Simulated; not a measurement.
```yaml
crystal:
  lattice:
    - [6.56456, 0.00000, 0.00000]
    - [-3.28228, 5.68508, 0.00000]
    - [0.00000, 0.00000, 27.16000]
  atoms:
    - { symbol: Se, position: [0.33316, 0.16533, 0.33167] }
    - { symbol: Se, position: [0.33333, 0.66667, 0.33165] }
    - { symbol: Se, position: [0.83467, 0.16783, 0.33167] }
    - { symbol: Se, position: [0.83217, 0.66684, 0.33167] }
    - { symbol: Mo, position: [0.16846, 0.33389, 0.39335] }
    - { symbol: Mo, position: [0.16543, 0.83154, 0.39335] }
    - { symbol: Mo, position: [0.66667, 0.33333, 0.39326] }
    - { symbol: Mo, position: [0.66611, 0.83457, 0.39335] }
    - { symbol: Se, position: [0.33322, 0.16391, 0.45478] }
    - { symbol: Se, position: [0.33333, 0.66667, 0.45542] }
    - { symbol: Se, position: [0.83609, 0.16932, 0.45478] }
    - { symbol: Se, position: [0.83068, 0.66678, 0.45478] }
    - { symbol: Se, position: [0.66516, 0.99844, 0.57289] }
    - { symbol: Se, position: [0.00156, 0.66672, 0.57289] }
    - { symbol: Se, position: [0.33328, 0.33484, 0.57289] }
    - { symbol: Pt, position: [0.33341, 0.00028, 0.61968] }
    - { symbol: Pt, position: [0.66687, 0.66659, 0.61968] }
    - { symbol: Pt, position: [0.99972, 0.33313, 0.61968] }
    - { symbol: Se, position: [0.66667, 0.33333, 0.66690] }
    - { symbol: Se, position: [0.00000, 0.00000, 0.66687] }
    - { symbol: Se, position: [0.33333, 0.66667, 0.66667] }
```

All values below come from PBE+D3(BJ) (plane waves to 420 eV, PAW). Scalar-relativistic, without spin–orbit coupling; the runs are not spin-polarised; PBE gaps are too small against experiment. Its k-point mesh 6×6×1, Fermi–Dirac width 0.01 eV. A dipole correction is on.

Q: Name the layers and their stacking, and give its binding, gap and band alignment.

A: PtSe2 (√3×√3) on MoSe2 (2×2), twisted by 30.0° (MoSe2 trigonal-prismatic (1H); PtSe2 octahedral (1T); layers strained to one cell).
The step of the vacuum level across the stack (top less bottom) is +0.12 eV and the in-plane strain of PtSe2 against the same sheet relaxed alone is +2.2 %. The interaction energy of the frozen layers is -25.4 meV/Å². The interaction energy without the D3 term at this geometry is +5.4 meV/Å². The PBE gap over the mesh and listed points off it comes out as 0.96 eV. The valence and conduction edges under the vacuum level of the lower face is 5.18 and 4.22 eV and the valence and conduction offsets, upper less lower, from the shift of the potential inside the sheets comes out as -0.34 and -0.49 eV. The pair of offsets from the separate layers' vacuum levels is -0.44 and -0.59 eV and the alignment is type II (staggered).
